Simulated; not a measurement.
## bcc W (1 1 1) on diamond (1 1 1) (film strained to the substrate, faces as cut)

A periodic stack without vacuum, bcc W (1 1 1) on diamond (1 1 1) (film strained to the substrate, faces as cut): substrate slab C42, film W10, surface cells [[1, 1], [-2, 1]] and [[1, -1], [0, 1]], film strained by -2.9 and -2.9 %, faces C/C and W/W as cut (like faces can put a slab off its formula).

The start was prepared with a machine-learned potential, and the result is one local minimum, with the in-plane cell held and forces under 0.04 eV/Å; the film can end far from its bulk form.

Method: PBE (plane waves to 420 eV, PAW). No spin–orbit coupling; the runs are not spin-polarised. Its k-point mesh 7×7×1, Fermi–Dirac width 0.05 eV.

interface area: 16.6 Å²
period: 24.61 Å
gaps between the outermost planes at the two interfaces: 1.72 and 1.72 Å
C–W contacts across the interfaces within 1.22 times the sum of covalent radii: 8, mean 2.25 Å
hole barrier (PBE): 0.92 eV
electron barrier (PBE): 3.21 eV

```xyz
52
Lattice="4.3738 -0.0007 0.0640 -2.1877 3.7874 0.0631 0.3622 0.6194 24.6426" Properties=species:S:1:pos:R:3 pbc="T T T"
C     -0.2765     2.9592     1.4024
C      4.0989     0.4355     1.3579
C      1.9123     1.6995     1.3114
C      2.6528     2.9845     0.9262
C      2.6561     0.4375     0.8629
C      0.4475     1.7091     0.8615
C      1.1555     2.9062     3.4640
C      1.1505     0.3868     3.4007
C      3.3352     1.6412     3.4642
C     -0.2997     2.9197     2.9612
C      4.0752     0.3950     2.9356
C      1.8880     1.6581     2.9203
C      2.5790     2.8541     5.5511
C      2.5791     0.3289     5.4876
C      0.3916     1.5922     5.4876
C      1.1291     2.8661     5.0163
C      1.1293     0.3440     4.9530
C      3.3140     1.6044     5.0167
C     -0.3676     2.8017     7.5700
C      4.0067     0.2759     7.5706
C      1.8198     1.5388     7.5700
C      2.5560     2.8144     7.0977
C      2.5566     0.2894     7.0344
C      0.3690     1.5522     7.0344
C      1.0596     2.7469     9.6513
C      1.0598     0.2248     9.5880
C      3.2488     1.4859     9.6517
C     -0.3902     2.7621     9.1166
C      3.9838     0.2362     9.1172
C      1.7973     1.4988     9.1168
C      2.4878     2.6953    11.7327
C      2.4888     0.1713    11.6434
C      0.3010     1.4328    11.6839
C      1.0386     2.7043    11.2036
C      1.0337     0.1849    11.1402
C      3.2276     1.4489    11.2041
C     -0.4663     2.6536    13.7419
C      3.9111     0.1061    13.7414
C      1.7420     1.3821    13.7429
C      2.4646     2.6548    13.3101
C      2.4660     0.1314    13.2025
C      0.2774     1.3919    13.2927
W      2.4179     2.5733    16.3452
W      0.2448     3.8585    15.5075
W      0.2024     3.7865    18.2520
W      0.2174     1.2869    17.2272
W      0.1752     1.2123    20.0765
W      2.3763     2.4999    19.1709
W      2.3341     2.4254    22.0199
W      0.1612     3.7132    21.0586
W      0.1202     3.6399    23.8031
W      0.1336     1.1383    22.9026
```
